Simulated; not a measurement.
## C (model structure, Fd-3m, No. 227, 2 atoms in the cell)

The numbers are results of HSE06 (plane waves, PAW), not measurements.

Numerical settings: plane-wave cutoff 460 eV, 14×14×14 k mesh, Fermi–Dirac smearing 0.05 eV, scalar-relativistic PAW data made under PBE.

Cell (relaxed with PBEsol):

```cif
data_C2
_chemical_formula_sum 'C2'
_space_group_name_H-M_alt 'P 1'
_space_group_IT_number 1
_cell_length_a 2.51300
_cell_length_b 2.51300
_cell_length_c 2.51300
_cell_angle_alpha 120.000
_cell_angle_beta 120.000
_cell_angle_gamma 90.000
loop_
_space_group_symop_operation_xyz
  'x, y, z'
loop_
_atom_site_label
_atom_site_type_symbol
_atom_site_fract_x
_atom_site_fract_y
_atom_site_fract_z
_atom_site_occupancy
C1 C 0.00000 0.00000 0.00000 1
C2 C 0.75000 0.25000 0.50000 1
```

band gap: 5.32 eV (on the SCF k mesh) (indirect)
smallest direct gap on the k points sampled: 7.01 eV

Note: this is the diamond structure; cell and atoms aren't relaxed at this level (pressure -3.3 GPa).

The computed numbers hold no vibrational or temperature effects.

Computing time: roughly 90 core-seconds.

A model structure was made by putting elements into a prototype or built by hand; here it ended with the formula and space group of a phase in our tables.

The program is an electronic-structure code.
